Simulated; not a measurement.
# LiOsO₃ (space group R3c, No. 161; a cell from a computed database, its experimental status unchecked)

```cif
data_Li2O6Os2
_chemical_formula_sum 'Li2 Os2 O6'
_space_group_name_H-M_alt 'P 1'
_space_group_IT_number 1
_cell_length_a 5.27715
_cell_length_b 5.27715
_cell_length_c 5.27715
_cell_angle_alpha 56.921
_cell_angle_beta 56.921
_cell_angle_gamma 56.921
loop_
_space_group_symop_operation_xyz
  'x, y, z'
loop_
_atom_site_label
_atom_site_type_symbol
_atom_site_fract_x
_atom_site_fract_y
_atom_site_fract_z
_atom_site_occupancy
Li1 Li 0.71501 0.71501 0.71501 1
Li2 Li 0.21501 0.21501 0.21501 1
Os1 Os 0.50002 0.50002 0.50002 1
Os2 Os 0.00002 0.00002 0.00002 1
O1 O 0.38073 0.12075 0.75566 1
O2 O 0.75566 0.38073 0.12075 1
O3 O 0.12075 0.75566 0.38073 1
O4 O 0.25566 0.62075 0.88073 1
O5 O 0.88073 0.25566 0.62075 1
O6 O 0.62075 0.88073 0.25566 1
```

All numbers come from PBEsol (PAW; 420 eV plane waves; scalar-relativistic without spin-orbit coupling). Γ-centred 11×11×11 mesh, Fermi–Dirac width 0.05 eV.

| Quantity | Value |
|---|---|
| Volume per atom | 9.65 Å³ |
| Density | 8.43 g/cm³ |
| Band gap | zero |
| Total energy | -2627.198 eV/atom (σ→0; compares only within this code and set-up) |

With Os present, leaving out spin-orbit coupling can change the band edges. Stability against distortions was not tested. Starting moments died away, wholly or in part, for the base; another magnetic solution may exist. No Hubbard U is applied, and correlation can decide whether such a compound is a metal. All final runs are without spin polarisation.
